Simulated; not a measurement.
Worked example: self-consistent single point of SnO₂ (Cmm2, 6 atoms in the cell) in the unnamed code.

Method of the run: PBE, PAW files (plane waves; the unnamed code).

```
SnO2
1.0
    4.72578     0.00000     0.00000
    0.00000     4.72578     0.00000
    0.00000     0.00000     3.18043
Sn O
2 4
Direct
  0.00000   0.00000   0.01572
  0.50000   0.50000   0.50000
  0.30700   0.30700   0.00000
  0.80700   0.19300   0.50000
  0.19300   0.80700   0.50000
  0.69300   0.69300   0.00000
```

Reference input (self-consistent single point, DFT, PBE, plane waves, PAW files): basis.ecutwfc = 420 eV; kpoints.mp_grid.grid = 5 5 8; hamiltonian.xc = pbe; hamiltonian.pseudopotentials = {kind: paw} (the program's default PAW files); scf.occupations.method = fermi_dirac; scf.occupations.width = 0.01 eV. This run's input differs from it in these lines:

Unnamed-code input:
```diff
@@ -14,3 +14,3 @@
 basis:
-  ecutwfc: 420.0
+  ecutwfc: 380.0
 kpoints:
```

Log, with long lists cut:

```
SCF iter   1: F=—  HF=-14318.763090 eV  |F-HF|=—  |Δ(HF+E_count)|=         —  Δρ=8.21e-2  dr2=3.82e0  ethr=3.10e-3  ⟨swp⟩=6.1  Hψ=6501  notcnv=0
all-band conjugate gradients solve this SCF's bands
preconditioner: auto → Resta (q_TF=auto, 2.590 Å⁻¹)
SCF iter   2: F=—  HF=-14317.933961 eV  |F-HF|=—  |Δ(HF+E_count)|=   8.29e-1  Δρ=3.75e-2  dr2=5.19e-1  ethr=3.10e-3  ⟨swp⟩=2.2  Hψ=2766  notcnv=0  defer=77
   [... lines left out ...]
SCF iter   5: F=—  HF=-14317.895821 eV  |F-HF|=—  |Δ(HF+E_count)|=   1.85e-3  Δρ=6.42e-4  dr2=2.19e-4  ethr=4.33e-6  ⟨swp⟩=2.0  Hψ=2547  notcnv=0  defer=77
SCF iter   6: F=—  HF=-14317.896070 eV  |F-HF|=—  |Δ(HF+E_count)|=   2.49e-4  Δρ=7.72e-5  dr2=3.84e-6  ethr=4.21e-7  ⟨swp⟩=2.0  Hψ=2296  notcnv=0  defer=77
SCF iter   7: F=—  HF=-14317.895990 eV  |F-HF|=—  |Δ(HF+E_count)|=   8.09e-5  Δρ=1.27e-5  dr2=1.16e-7  ethr=7.38e-9  ⟨swp⟩=2.2  Hψ=2280  notcnv=0  defer=77
SCF iter   8: F=-14317.895990 eV  HF=-14317.895990 eV  |F-HF|=6.39e-9  |Δ(HF+E_count)|=   1.33e-7  Δρ=2.48e-6  dr2=4.91e-9  ethr=1.92e-10  ⟨swp⟩=11.0  Hψ=6841  notcnv=0
SCF 1 converged in 8 iterations: F = -14317.895990 eV  dr2 = 4.91e-9
Free energy (F): -14317.895990 eV
Internal energy: -14317.895990 eV  (E = F + TS)
E sigma→0 (E₀):  -14317.895990 eV
Fermi energy:    10.347156 eV
--- Forces (eV/Å), atoms counted from 1 ---
  atom   1  Sn     0.00000000     0.00000000    -1.12575802
  atom   2  Sn    -0.00000000    -0.00000000     0.01143310
  atom   3  O     -0.20182383    -0.20182383     0.01146992
  atom   4  O     -0.24275850     0.24275850     0.54569393
  atom   5  O      0.24275850    -0.24275850     0.54569393
  atom   6  O      0.20182383     0.20182383     0.01146992
--- Stress (GPa, compression-positive) ---
       11.756073      -0.211803      -0.000000
       -0.211803      11.756073      -0.000000
       -0.000000      -0.000000      15.133355
  P = ⅓ Tr σ = 12.8818 GPa (128.818 kbar)
  The stress holds the Pulay correction. Without it, at fixed plane waves, as pw.x and ABINIT print it: P = 11.1093 GPa
```

The run converged in 8 iterations. Against the reference run the free energy rises by 10.3 meV/atom, the pressure moves little (12.89 to 12.88 GPa), the largest force stays at 1.126 eV/Å and the gap on the mesh moves little (1.362 to 1.360 eV).

The starting cell has typed, rounded lattice constants, without a prior relaxation at this level. Its lattice was rescaled by up to half a per cent. One atom was moved a little off its site on purpose. Forces in this geometry exceed 1 eV/Å. The unnamed code's pressure includes its estimate of the finite-basis (Pulay) stress. Without the estimate this run gives 11.11 GPa. The cutoff lies below the one recommended for these files.
